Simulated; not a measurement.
TiO2, pressure series

Start from TiO₂ in the anatase structure (space group I4_1/amd, No. 141; a = 3.770 Å, c = 9.552 Å).

Cell and atoms are relaxed at each pressure.

All numbers come from DFT with PBEsol, PAW potentials and a 420 eV plane-wave cutoff, without spin-orbit coupling.

| change | smallest direct gap | c/a ratio | band gap | lattice parameter a |
|---|---|---|---|---|
| base | 2.44 eV | 2.534 | 2.11 eV | 3.770 Å |
| pressure 1.8 GPa | 2.45 eV | 2.520 | 2.09 eV | 3.764 Å |
| pressure 4.2 GPa | 2.46 eV | 2.500 | 2.07 eV | 3.758 Å |
| pressure 9 GPa | 2.47 eV | 2.459 | 2.02 eV | 3.748 Å |
| pressure 18 GPa | 2.46 eV | 2.380 | 1.89 eV | 3.734 Å |
| pressure 30 GPa | 2.38 eV | 2.288 | 1.73 eV | 3.717 Å |

Load acts through the strain it causes; cell and atoms are relaxed under it. No phonon test of stability was made. No other phases were tried under pressure. The final runs are not spin-polarised.
